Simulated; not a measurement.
The reference is SnSe in the GeS type structure (space group Pnma, No. 62).

```
CELL_PARAMETERS angstrom
     11.23008     0.00000     0.00000
      0.00000     4.11174     0.00000
      0.00000     0.00000     4.23722
ATOMIC_POSITIONS crystal
  Sn 0.61668 0.75000 0.57229
  Sn 0.88332 0.25000 0.07229
  Sn 0.38332 0.25000 0.42771
  Sn 0.11668 0.75000 0.92771
  Se 0.35902 0.75000 0.98071
  Se 0.14098 0.25000 0.48071
  Se 0.64098 0.25000 0.01929
  Se 0.85902 0.75000 0.51929
```

Method: PBEsol-D3(BJ) (PAW; 420 eV plane waves; without spin-orbit coupling).

One change was made to it. Results:

```csv
quantity,base,after
band gap,0.21 eV,zero
volume per atom,24.46 Å³,23.10 Å³
```

Q: Name the change that was made.
A) pressure 15 GPa
B) pressure 3 GPa
C) pressure 75 GPa
D) pressure 30 GPa

A: B, pressure 3 GPa. For comparison, the volume per atom in the other runs: pressure 75 GPa gives 15.13 Å³; pressure 30 GPa gives 18.36 Å³; pressure 15 GPa gives 20.28 Å³.

A case with no gap was solved on a k-mesh chosen for an insulator, which is coarse for it. From pressure 75 GPa on, the axis ratios lie over 15 % from the base's, so the cell there is far from its starting form. Load acts through the strain it causes; cell and atoms are relaxed under it. No phonon test of stability was made. No other phases were tried under pressure. The final runs are not spin-polarised. Along this pressure series the structure jumps between pressure 3 GPa and pressure 7 GPa; cells beyond that are another form of it. The program warned that a D3 coordination switch lies within reach, so dispersion energies are less smooth here. The zero or small gap of SnSe can change with the level of theory.
